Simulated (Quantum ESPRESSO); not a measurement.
Worked example: self-consistent single point of the (001) slab of LiCl (cut from a parent of space group no. 225; 4 atoms in the cell) in Quantum ESPRESSO.

Level of theory: PBEsol, GBRV 1.5 ultrasoft (PBESOL) pseudopotentials (plane waves; Quantum ESPRESSO).

The change in words: vacuum of 8 angstrom (first run: 14 Å); tstress: true → default; tefield: default → true; dipfield: default → true; edir: default → 3; emaxpos: default → 0.97; eopreg: default → 0.05; and 1 further keys. Reference geometry:
```
CELL_PARAMETERS angstrom
      3.64543     0.00000     0.00000
     -3.64543     3.64543     0.00000
      0.00000     0.00000    16.57769
ATOMIC_POSITIONS crystal
  Cl 0.00000 0.50000 0.57775
  Cl 0.00000 0.00000 0.42225
  Li 0.00000 0.00000 0.57775
  Li 0.00000 0.50000 0.42225
```

Reference input (self-consistent single point, DFT, PBEsol, plane waves, GBRV 1.5 ultrasoft (PBESOL) pseudopotentials): ecutwfc = 40 Ry; ecutrho = 200 Ry; occupations = smearing; smearing = fd; degauss = 0.0036749 Ry; mixing_mode = local-TF; potentials = {Cl: cl_pbesol_v1.4.uspp.F.UPF, Li: li_pbesol_v1.4.uspp.F.UPF}; K_POINTS = automatic 4 4 1 0 0 0; conv_thr = 1e-10 Ry; mixing_beta = 0.4. This run's input differs from it in these lines:

```diff
@@ -6,3 +6,4 @@
  tprnfor = .true.,
- tstress = .true.,
+ tefield = .true.,
+ dipfield = .true.,
 /
@@ -18,2 +19,6 @@
  degauss = 0.0036749,
+ edir = 3,
+ emaxpos = 0.970,
+ eopreg = 0.05,
+ eamp = 0.0,
 /
@@ -28,6 +33,6 @@
 ATOMIC_POSITIONS {angstrom}
-Cl   -1.8227160000    1.8227160000    9.5776958200
-Cl    0.0000000000    0.0000000000    6.9999971800
-Li    0.0000000000    0.0000000000    9.5776958200
-Li   -1.8227160000    1.8227160000    6.9999971800
+Cl   -1.8227160000    1.8227160000    6.5776998123
+Cl    0.0000000000    0.0000000000    3.9999991876
+Li    0.0000000000    0.0000000000    6.5776998123
+Li   -1.8227160000    1.8227160000    3.9999991876
 K_POINTS {automatic}
@@ -37,3 +42,3 @@
   -1.0000000000     1.0000000000     0.0000000000
-   0.0000000000     0.0000000000     4.5475249573
+   0.0000000000     0.0000000000     2.9016311373
```

Log, with long lists cut:

```
     Self-consistent Calculation

     iteration #  1     ecut=    40.00 Ry     beta= 0.40

     Threshold (ethr) on eigenvalues was too large:
     Diagonalizing with lowered threshold

     negative rho (up, down):  3.062E-02 0.000E+00

     Adding external electric field

     Computed dipole along edir(3) :
        Dipole                0.0034 Ry au,          0.0085 Debye
        Dipole field          0.0000 Ry au,

        Potential amp.       -0.0017 Ry
        Total length         18.9895 bohr

     total energy              =     -95.67089579 Ry
     estimated scf accuracy    <       0.04888561 Ry

   [... lines left out ...]
        Dipole field          0.0000 Ry au,

        Potential amp.       -0.0001 Ry
        Total length         18.9895 bohr

     total energy              =     -95.65849086 Ry
     estimated scf accuracy    <          9.7E-10 Ry

     iteration # 15     ecut=    40.00 Ry     beta= 0.40

     negative rho (up, down):  2.965E-02 0.000E+00

     Adding external electric field

     Computed dipole along edir(3) :
        Dipole                0.0002 Ry au,          0.0005 Debye
        Dipole field          0.0000 Ry au,

        Potential amp.       -0.0001 Ry
        Total length         18.9895 bohr
     End of self-consistent calculation

     the Fermi energy is     0.5448 ev

!    total energy              =     -95.65849086 Ry
     estimated scf accuracy    <          9.8E-11 Ry
     smearing contrib. (-TS)   =       0.00000000 Ry
     internal energy E=F+TS    =     -95.65849086 Ry

     electric field correction =       0.00000000 Ry

     convergence has been achieved in  15 iterations

     negative rho (up, down):  2.965E-02 0.000E+00

     Forces acting on atoms (cartesian axes, Ry/au):

     atom    1 type  1   force =    -0.00000013   -0.00000013    0.00587294
     atom    2 type  1   force =    -0.00000003   -0.00000018   -0.00586927
     atom    3 type  2   force =     0.00000025   -0.00000001   -0.01444080
     atom    4 type  2   force =    -0.00000010    0.00000032    0.01443714

     Total force =     0.022043     Total SCF correction =     0.000013

   JOB DONE.
```

The run converged in 15 iterations. Against the reference run the free energy hardly moves (within 1 meV/atom), the largest force moves little (0.372 to 0.371 eV/Å) and the gap on the mesh goes from 5.437 to 5.242 eV. The dipole correction is nearly zero for this symmetric slab, so the gap's shift is an effect of the thinner vacuum.

The starting cell has typed, rounded lattice constants, without a prior relaxation at this level. The slab is cut from that crystal, and its faces are unrelaxed. Its lattice was rescaled by up to half a per cent. Spin polarisation is off, which suits this closed-shell, non-polar slab; a gap of a slab can lie between surface states.
